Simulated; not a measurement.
# Sb, element substitutions

Consider Sb in the A7 type structure (space group R-3m, No. 166; a = 4.328 Å, c = 11.344 Å (hexagonal axes); layered).

Each row replaces one element on all its sites; cell and atoms are relaxed.

Computed with plane-wave PAW DFT at the r2SCAN+rVV10 level (unnamed code 500 eV), no spin-orbit coupling.

```csv
change,volume per atom,space group
base,30.67 Å³,R-3m (No. 166)
Sb → P,15.79 Å³,R-3m (No. 166)
Sb → B,[?],R-3m (No. 166)
Sb → Rh,15.68 Å³,Pm-3m (No. 221)
```

Complete the table.


- Sb → B, volume per atom: 8.00 Å³

Stability against distortions was not tested. As relaxed here, Rh is a hypothetical phase, not in the database extracts checked. For P in this form, whether it has been made was not checked. The final runs are not spin-polarised. B changed shape markedly on relaxing and may have left the parent's structure type; its two-atom cell is hypothetical, not one of boron's known forms built of B12 icosahedra. This is not the structure that P has at room temperature and ambient pressure.
